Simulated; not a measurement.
Functionals compared on the (100) surface of rock-salt TaC, Sc on all Ta sites of the top plane (bottom of the slab: a bare face, its two planes held), in the program (plane waves, PAW). The structure was relaxed with PBE; the other rows are single points on it. Cutoff 420 eV (500 eV for r2SCAN).

Slab: 12 atoms, 11.2 Å thick at the start; k 12x12x1, smearing 0.1 eV, dipole-corrected; 4 atoms held, the rest relaxed; symmetry of the start imposed; no spin, no spin-orbit, no U. In PBE it lies 0.39 eV a 1x1 cell over the lowest computed structure of the same composition (Sc on all Ta sites of the second plane). These notes are the PBE run's.

| functional | work function of the top face (eV) | rough cost of the single point |
|---|---|---|
| PBE | 3.11 | – |
| RPBE | 2.94 | about 50 core-seconds (a rough figure) |
| r2SCAN | [?] | about 60 core-seconds (a rough figure) |

Task: Some entries are withheld; supply them.

Result: 
- r2SCAN, work function of the top face (eV): 3.07

The program is an electronic-structure code.
